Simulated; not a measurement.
# A computed series for VN: point defects

Start from an 8-atom supercell of VN in the rock salt structure (space group Fm-3m, No. 225; a = 4.0731 Å) at its relaxed geometry.

One neutral defect a cell, atoms relaxed at fixed cell.

Method: PBEsol, PAW, cutoff 420 eV, without spin-orbit coupling.

```json
[
 {"variant": "perfect supercell", "pressure": "0.1 GPa", "largest displacement of a host atom from its site in the perfect cell": "–"},
 {"variant": "N interstitial (started 1.76 Å from the nearest host atom), symmetric start", "pressure": "57.0 GPa", "largest displacement of a host atom from its site in the perfect cell": "0.25 Å"},
 {"variant": "H interstitial (started 1.76 Å from the nearest host atom)", "pressure": "11.8 GPa", "largest displacement of a host atom from its site in the perfect cell": "0.13 Å"},
 {"variant": "H interstitial (started 1.59 Å from the nearest host atom)", "pressure": "12.0 GPa", "largest displacement of a host atom from its site in the perfect cell": "0.20 Å"},
 {"variant": "V on a N site (antisite), symmetric start", "pressure": "49.6 GPa", "largest displacement of a host atom from its site in the perfect cell": "0.00 Å"}
]
```

Other magnetic orders, which the real material may have, were not ruled out. In so small a cell the defect repeats every few ångströms: this is an ordered compound, not a dilute defect. Defects with a symmetric start kept the site's symmetry and may sit on a saddle; the others started slightly shaken. Starting moments died away, wholly or in part, for N interstitial (started 1.76 Å from the nearest host atom), the base, H interstitial (started 1.76 Å from the nearest host atom) and H interstitial (started 1.59 Å from the nearest host atom) and more; another magnetic solution may exist. Spin-polarised in the final run: N interstitial (started 1.76 Å from the nearest host atom), H interstitial (started 1.76 Å from the nearest host atom), H interstitial (started 1.59 Å from the nearest host atom) and V on a N site (antisite); the other runs are not.
